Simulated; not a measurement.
Abridged output:

```
Pseudopotential: Nb, paw, valence charge 13
Pseudopotential: Al, paw, valence charge 3
Crystal: 9 atoms, lattice volume = 153.168 Å³
Basis set: ecut = 420 eV, 3053 PW (Γ), exchange–correlation on 72×72×96 points (8 copies of the dense FFT grid, shifted against one another)
Bands: 38, of which v1, the nominal top of the filled ones, is band 29 counted from 1 (28 counted from 0)
Symmetry: 12 space group operations
k-points: 64 of 847 (time reversal used)
Functional: x = pbe(κ = 0.804, μ = 0.2195149727645171), c = pbe(β = 0.06672455060314922)
SCF iter   1: F=—  HF=-16883.016827 eV  |F-HF|=—  |Δ(HF+E_count)|=         —  Δρ=4.35e-3  dr2=5.79e-2  ethr=1.77e-3  ⟨swp⟩=6.9  Hψ=10748  notcnv=0  defer=15
SCF iter   2: F=—  HF=-16883.009775 eV  |F-HF|=—  |Δ(HF+E_count)|=   7.05e-3  Δρ=2.48e-3  dr2=1.94e-2  ethr=1.02e-4  ⟨swp⟩=1.0  Hψ=2948  notcnv=0  defer=60
SCF 1 converged in 7 iterations: F = -16883.005563 eV  dr2 = 1.36e-10
SCF converged after 7 iterations
Free energy (F): -16883.005563 eV
Internal energy: -16882.948941 eV  (E = F + TS)
E sigma→0 (E₀):  -16882.977252 eV
Entropy (-TS):   -0.056622 eV (-6.291 meV/atom)
Fermi energy:    10.791185 eV
--- Forces (eV/Å), atoms counted from 1 ---
  atom   1  Nb    -0.00000000    -0.00000000    -0.00000000
  atom   2  Nb    -0.00000000    -0.00000000     0.00000000
  atom   3  Nb    -0.00000000     0.00000000     0.00000000
  atom   4  Al    -0.00000000     0.00138262    -0.00000000
  atom   5  Al    -0.00119738     0.00069131    -0.00000000
  atom   6  Al    -0.00119738    -0.00069131    -0.00000000
  atom   7  Al     0.00000000    -0.00138262    -0.00000000
  atom   8  Al     0.00119738    -0.00069131    -0.00000000
  atom   9  Al     0.00119738     0.00069131    -0.00000000
--- Stress (GPa, compression-positive) ---
       -0.001808      -0.000000       0.000000
       -0.000000      -0.001808       0.000000
       -0.000000       0.000000       0.008983
  P = ⅓ Tr σ = 0.0018 GPa (0.018 kbar)
```

Problem. What was computed, and what are the main results?

Solution. NbAl2, 9 atoms in the cell, with PBE, spin-orbit coupling left out. The last SCF converged to F = -16883.005563 eV, or -1875.8895 eV per atom, at a pressure of 0.00 GPa. The total energy compares only with runs of the same code, potentials and settings.

Whether these cells are dynamically stable was not tested. All final runs are without spin polarisation. The cell was made from NbSi2 by this change: Si → Al; the result is a hypothetical phase, not in the database extracts checked. The density of states at the Fermi level is 0.74 states/eV per atom, so this is a metal at this level; a magnetic state was not tried.
